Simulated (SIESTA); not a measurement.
**Short convergence ladders for a (110) slab of V (cut from a parent of space group no. 229; 3 atoms in the cell)**

```
V
1.0
    2.61094     0.00000     0.00000
   -3.48125     2.46162     0.00000
    0.00000     0.00000    18.26360
V
3
Direct
  0.00000   0.75000   0.38328
  0.00000   0.25000   0.50000
  0.00000   0.75000   0.61672
```

Base method: GGA PBE, numerical atomic orbitals DZP, PseudoDojo PBE standard norm-conserving potentials (rewritten from UPF to PSML) in SIESTA 5.4.2.

Base settings: XC.functional = GGA; XC.authors = PBE; potentials = PseudoDojo PBE standard; PAO.BasisSize = DZP; PAO.EnergyShift = 0.005 Ry; MeshCutoff = 300 Ry; kgrid.MonkhorstPack = 10 10 1; OccupationFunction = MP; OccupationMPOrder = 0; ElectronicTemperature = 100 meV.

**The vacuum**

The mesh stays at the base's, so the ladder's end is converged at best in this setting alone.

Only quantities that move along the ladder and can be compared are tabulated; forces are left out, as grid noise moves with the cell.

```csv
vacuum between outermost atoms (Å),free energy less the last step's (meV/atom)
3.0,-452.75
5.0,-60.13
7.0,-3.62
10.0,0.00
14.0,-0.02
30.0,0.00
```

Smallest vacuum between outermost atoms (Å) that holds the free energy within 1 meV/atom of the last step, with all finer ones: 10.0; the step before is off by 3.6 meV/atom.

**The cutoff of the real-space grid**

The k-point mesh stays at the base's, so the ladder's end is converged at best in this setting alone.

Only quantities that move along the ladder and can be compared are tabulated.

| MeshCutoff | free energy less the last step's (meV/atom) |
|---|---|
| 150 Ry (175 Ry used) | -0.72 |
| 180 Ry (234 Ry used) | -2.00 |
| 210 Ry (241 Ry used) | 0.60 |
| 300 Ry (394 Ry used) | 0.54 |
| 360 Ry (365 Ry used) | 0.30 |
| 600 Ry (669 Ry used) | 0.00 |

State of the free energy at the end of the ladder: no steady trend can be read. The 300 Ry step used a finer grid (394 Ry) than the 360 Ry step (365 Ry), and in order of the grids used the energy scatters by some tenths of a meV/atom, so the last step is no safe reference at that level.

On the base run: the starting cell has typed, rounded lattice constants, without a prior relaxation at this level. The slab is cut from that crystal, and its faces are unrelaxed. Its lattice was rescaled by up to half a per cent. Spin polarisation is off. Values carry the incompleteness of an atom-centred basis.
